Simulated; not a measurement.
System: AlB2-type ZrB₂. Method: PBE-D3(BJ) (PAW).

Run with plane-wave cutoff 520 eV, 24×24×18 k mesh (along the axes of the cell as run), Fermi–Dirac smearing 0.083 eV (set by the program), scalar-relativistic PAW data made under PBE.

Computed at the level's own relaxed cell.

Elastic tensor (GPa, Voigt notation, ions relaxed):

```
  592.3    53.5   127.6     0.0     0.0     0.0
   53.5   592.3   127.6     0.0     0.0     0.0
  127.6   127.6   455.6     0.0     0.0     0.0
    0.0     0.0     0.0   270.9     0.0     0.0
    0.0     0.0     0.0     0.0   270.9     0.0
    0.0     0.0     0.0     0.0     0.0   269.4
```

Task: Work out the Voigt, Reuss and Hill averages of the bulk and shear moduli, Young's modulus and Poisson's ratio from the printed constants.

Result: K_V = [C11 + C22 + C33 + 2(C12 + C13 + C23)]/9 = [1640.2 + 2 × 308.7]/9 = 250.8 GPa. G_V = [1640.2 − 308.7 + 3 × 811.2]/15 = 251.0 GPa. From the compliances S = C⁻¹, K_R = 250.0 and G_R = 243.2 GPa. Hill means: K = 250.4, G = 247.1 GPa. E = 9KG/(3K + G) = 558 GPa, ν = (3K − 2G)/(6K + 2G) = 0.13, K/G = 1.01.

Measured, for comparison: elastic constant C11 568 GPa, elastic constant C12 57 GPa, elastic constant C33 441 GPa, elastic constant C13 121 GPa (room temperature, not corrected to a static lattice; as tabulated in Zhang et al. (2020), arXiv:1911.03307). Computed (rounded) less measured: elastic constant C11 +4 %, elastic constant C12 -6 %, elastic constant C33 +3 %, elastic constant C13 +5 %. A static lattice is as a rule a little smaller and stiffer than an uncorrected measurement, which narrows the difference in the elastic constant C11, elastic constant C33, elastic constant C13 and would widen misses of the other sign.

Note: the dispersion coefficients are held fixed in the derivatives.

The computed numbers hold no vibrational or temperature effects.

The program is a code for electronic structure.
